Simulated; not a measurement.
This input is the reference run, an 8-atom supercell of TaC in the rock salt structure (space group Fm-3m, No. 225) at its relaxed geometry, computed with plane-wave PAW DFT at the r2SCAN level (500 eV), without spin-orbit coupling:

Input:
```yaml
crystal:
  lattice:
    - [-4.4623075252, 0, 0]
    - [0, 0, 4.4623075252]
    - [0, 4.4623075252, 0]
  atoms:
    - { symbol: C, position: [0, 0, 0] }
    - { symbol: C, position: [0.5, 0, 0.5] }
    - { symbol: C, position: [0.5, 0.5, 0] }
    - { symbol: C, position: [0, 0.5, 0.5] }
    - { symbol: Ta, position: [0.5, 0.5, 0.5] }
    - { symbol: Ta, position: [0, 0.5, 0] }
    - { symbol: Ta, position: [0, 0, 0.5] }
    - { symbol: Ta, position: [0.5, 0, 0] }
basis: { ecutwfc: 500, ecutrho_ratio: 4, xc_grid: 4, fft_grid_basis: typed }
kpoints: { mp_grid: { grid: [8, 8, 8] } }
hamiltonian:
  xc: r2scan
  dispersion: none
  pseudopotentials: { kind: paw }
scf: { occupations: { method: fermi_dirac, width: 0.05 }, convergence: { dr2_threshold: 0.0000000008 } }
output: { forces: true, stress: true }
checkpoint: { write: state.ck, write_every: 1000 }
```

Question: Write the input for this change: one C atom is replaced by Ta, atoms relaxed at fixed cell.

Answer: 
Input:
```yaml
crystal:
  lattice:
    - [-4.4623075252, 0, 0]
    - [0, 0, 4.4623075252]
    - [0, 4.4623075252, 0]
  atoms:
    - { symbol: Ta, position: [0, 0, 0] }
    - { symbol: C, position: [0.5, 0, 0.5] }
    - { symbol: C, position: [0.5, 0.5, 0] }
    - { symbol: C, position: [0, 0.5, 0.5] }
    - { symbol: Ta, position: [0.5, 0.5, 0.5] }
    - { symbol: Ta, position: [0, 0.5, 0] }
    - { symbol: Ta, position: [0, 0, 0.5] }
    - { symbol: Ta, position: [0.5, 0, 0] }
basis: { ecutwfc: 500, ecutrho_ratio: 4, xc_grid: 4, fft_grid_basis: typed }
kpoints: { mp_grid: { grid: [8, 8, 8] } }
hamiltonian:
  xc: r2scan
  dispersion: none
  pseudopotentials: { kind: paw }
scf: { occupations: { method: fermi_dirac, width: 0.05 }, convergence: { dr2_threshold: 0.0000000008 } }
relax: { f_tol: 0.02, max_steps: 45 }
output: { forces: true, stress: true }
checkpoint: { write: state.ck, write_every: 1000 }
```
This is the input that was run; other choices of cell and start would serve too.

The cell is small, so the values are those of an ordered compound at a high defect concentration; dilute-limit values will differ. The defect started on the symmetric site and kept its symmetry, so it may sit on a saddle. The final runs are not spin-polarised. The defect cell is not spin-polarised.
